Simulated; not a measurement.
# A computed series for Se: response to strain

The reference is Se (space group P3_121, No. 152; a = 4.039 Å, c = 5.120 Å; made of chains). Axes: x lies along a and z along c of the hexagonal cell.

Strains are applied to the cell and any free atomic positions relax; under stress the whole cell relaxes.

Method: Kohn–Sham DFT with the PBEsol functional, run with PAW and 420 eV plane waves, spin-orbit coupling left out, earlier PAW set.

```json
[
 {"change": "base", "shortest interatomic distance": "4.605 bohr", "smallest direct gap": "0.45 eV", "electron mass": "0.087 mₑ (at H)", "band gap": "0.39 eV"},
 {"change": "isotropic strain −3.31 %", "shortest interatomic distance": "4.622 bohr", "smallest direct gap": "0.51 eV", "electron mass": "0.60 mₑ along k, 0.38 mₑ across (off the special points)", "band gap": "0.22 eV"},
 {"change": "uniaxial strain ε_yy = +1.56 %", "shortest interatomic distance": "4.594 bohr", "smallest direct gap": "0.47 eV", "electron mass": "0.11 mₑ along y, 0.094 mₑ across (off the base's special points)", "band gap": "0.45 eV"},
 {"change": "uniaxial stress, 0.5 GPa compression along z", "shortest interatomic distance": "4.599 bohr", "smallest direct gap": "0.53 eV", "electron mass": "0.092 mₑ along z, 0.099 mₑ across (at H)", "band gap": "0.47 eV"}
]
```

Masses are band curvatures over ±0.01 Å⁻¹ around the edge. Along k means along the line from Γ to the band edge. Beyond what the load breaks, stability against distortions was not tested. No dispersion term is included in the PBEsol runs. The zero or small gap of Se under isotropic strain −3.31 % can change with the level of theory. Labels are those of the standard path for the cell's own space group.
